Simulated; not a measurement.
Consider Au in the fcc (Cu type) structure (space group Fm-3m, No. 225; a = 4.158 Å; relaxed with 0.1 eV smearing). Axes: x, y, z lie along the cube axes.

Computed with PBE (plane waves to 420 eV, PAW, no spin-orbit coupling).

Modification: compressive biaxial strain of 0.83 % in the plane normal to [111], as in epitaxy on a mismatched substrate; the out-of-plane cell vector and the atoms relax.

### Question
What does the calculation give for the out-of-plane strain after the change?

### Answer
The out-of-plane strain comes out as +1.26 %.

No phonon test of stability was made.

The program is a quantum-chemistry and plane-wave code.
